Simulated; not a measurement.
## CaFe2As2, pressure series

Consider CaFe2As2 (space group I4/mmm, No. 139; a = 3.9299 Å, c = 10.1908 Å; non-magnetic; a cell from a computed database, its experimental status unchecked).

Cell and atoms are relaxed at each pressure.

All numbers come from plane-wave PAW DFT at the PBEsol level (unnamed code 420 eV), scalar-relativistic without spin-orbit coupling.

```tsv
pressure (GPa)	volume per atom (Å³/atom)
-2	16.085
-1	15.904
0	15.739
0.7	15.631
1.5	15.513
3	15.309
5	?
7.5	14.788
10	14.543
```

Question: Fit the third-order Birch–Murnaghan form P(V) = (3B₀/2)[(V₀/V)^(7/3) − (V₀/V)^(5/3)]·[1 + (3/4)(B₀′ − 4)((V₀/V)^(2/3) − 1)] (squares taken in P) to the rows shown and predict the withheld row.

Answer: Least squares on the printed values gives V₀ = 15.740 Å³/atom, B₀ = 99.0 GPa, B₀′ = 6.2; this predicts 15.062 Å³/atom, and the run gives 15.063 Å³/atom, in agreement.

Load acts through the strain it causes; cell and atoms are relaxed under it. Whether these cells are dynamically stable was not tested. No other phases were tried under pressure. Seeded moments were not kept for the base. The base started in Fmmm and relaxed to I4/mmm at this level. The final runs are not spin-polarised.
